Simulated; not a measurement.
Consider a (0001) superlattice of 3 layers of GaAs and 9 of AlAs (both in the wurtzite type), in-plane lattice that of GaAs; the cell holds Ga3As12Al9 (GaAs and AlAs held in this type, which need not be the stable form).

These are PBE (plane waves to 420 eV, PAW) values and carry that method's errors. Spin–orbit coupling is left out; PBE gaps are too small against experiment. Its k-point mesh 9×9×1, Fermi–Dirac width 0.01 eV.

Predict its period and gap.


- period = 39.88 Å
- in-plane lattice vector = 4.050 Å
- PBE gap of the superlattice over the mesh and listed points off it = 0.83 eV
